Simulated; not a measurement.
## What strain tensor (xx, yy, zz, yz, xz, xy) = (+1.14, +0.56, +1.01, +0.93, +0.23, +0.10) % does to SiSe2

Base system: SiSe2 (space group Ibam, No. 72; a = 6.2409 Å, b = 9.9986 Å, c = 5.8778 Å; made of chains). Axes: x, y, z lie along a, b, c of the conventional cell.

The change: strain tensor (xx, yy, zz, yz, xz, xy) = (+1.14, +0.56, +1.01, +0.93, +0.23, +0.10) %; the atoms relax in the strained cell.

Computed with r2SCAN (PAW, without spin-orbit coupling). Γ-centred 8×8×8 mesh, Fermi–Dirac width 0.05 eV.

- Volume per atom = 31.40 Å³ (base 30.56 Å³)
- Space group = P-1 (No. 2) (base Ibam (No. 72))
- Shortest interatomic distance = 2.288 Å (base 2.284 Å)
- Energy relative to the base (free energy F) = +1.1 meV/atom
- Band gap = 2.38 eV (base 2.31 eV)
- Gap character = indirect, k = (3/8, -3/8, -1/4) in the run's primitive reciprocal basis → T
- Smallest direct gap = 2.48 eV (base 2.43 eV)
- Stress (xx, yy, zz, yz, xz, xy; compression positive) = (-0.08, -0.11, -0.91, -0.06, 0.00, -0.01) GPa

Final structure:

```
SiSe2
1.0
   -3.14449     5.05150     3.00764
    3.15801    -4.99713     2.92950
    3.15399     5.00306    -2.91515
Se Si
4 2
Direct
  0.88510   0.80488   0.68105
  0.38287   0.70230   0.07991
  0.61713   0.29770   0.92009
  0.11490   0.19512   0.31895
  0.75004   0.75015   0.00017
  0.24996   0.24985   0.99983
```

Cost of the whole job for the changed cell (relaxation, final SCF and bands): roughly 26 core-minutes.

Whether these cells are dynamically stable was not tested. No dispersion term is included, though the crystal is made of layers, chains or molecules, so its spacings can come out too wide. Labels are those of the standard path for the cell's own space group.
